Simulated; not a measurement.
ZnTe (Imm2), PBEsol with spin-orbit coupling, rigid bands: Condition of this run: uniaxial stress along [110] of 1 GPa (compression positive) (the target of the relaxation). band gap 0.94 eV, N_c = 5.97e17 cm⁻³ and N_v = 5.49e18 cm⁻³ at 300 K, conductivity masses along x (a = (-0.02, 3.01, 3.06) Å; b = (3.01, -0.02, 3.06) Å; c = (2.99, 2.99, 0.00) Å) of 0.0875 mₑ (electrons) and 0.327 mₑ (holes). Take k_BT = 0.02585 eV.

What thermal injection velocity √(2k_BT/πm) limits a ballistic channel along the direction named?

1.82e7 cm/s for electrons and 9.41e6 cm/s for holes, a ratio of √(m_h/m_e) = 1.93, for dilute carriers.

A film of it is 8 nm thick, with its normal along the direction named. Estimate the confinement energies in an infinite well.

ħ²π²/(2m t²) = 0.376 eV·nm²/(m/mₑ × t²) gives 67.1 meV for electrons and 18.0 meV for holes, so the gap would widen to about 1.03 eV. Finite barriers and nonparabolic bands lower this, and with several valleys or bands the heaviest mass along the normal sets the lowest level, not this average.

Find the intrinsic carrier density and the intrinsic Fermi level.

n_i = √(N_c N_v) exp(−E_g/2k_BT) = 1.81e18 × exp(−18.18) = 2.3e10 cm⁻³. The level lies (k_BT/2) ln(N_v/N_c) = 29 meV from mid-gap (positive towards the conduction band). Each 0.1 eV added to the gap lowers n_i by a factor of 6.9.

Rigid, parabolic bands with the computed gap; masses take one relaxation time for all states.
